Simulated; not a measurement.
Consider KNbO₃ (space group P4mm, No. 99).

```xyz
5
Lattice="3.9753 0.0000 0.0000 0.0000 3.9753 0.0000 0.0000 0.0000 4.1075" Properties=species:S:1:pos:R:3 pbc="T T T"
Nb     1.9877     1.9877     1.8581
K      0.0000     0.0000     3.8416
O      1.9877     1.9877     3.7033
O      1.9877     0.0000     1.6775
O      0.0000     1.9877     1.6775
```

Cartesian axes are those of the cell as printed.

Level of theory: r2SCAN, spin-orbit coupling left out.

Before the change:

| Quantity | Result |
|---|---|
| Volume per atom | 12.98 Å³ |
| Smallest direct gap | 2.90 eV |

Perturbation: uniaxial stress, 3 GPa compression along z; all other stress components relax to zero.

**Question.** How does this affect the volume per atom?

**Answer.** The volume per atom decreases by 0.18 Å³, from 12.98 Å³ to 12.80 Å³.

**Question.** What happens to the smallest direct gap?

**Answer.** The smallest direct gap drops by 0.07 eV (2.90 eV → 2.83 eV).

Load acts through the strain it causes; cell and atoms are relaxed under it. Beyond what the load breaks, stability against distortions was not tested. This is not the structure that KNbO3 has at room temperature and ambient pressure.
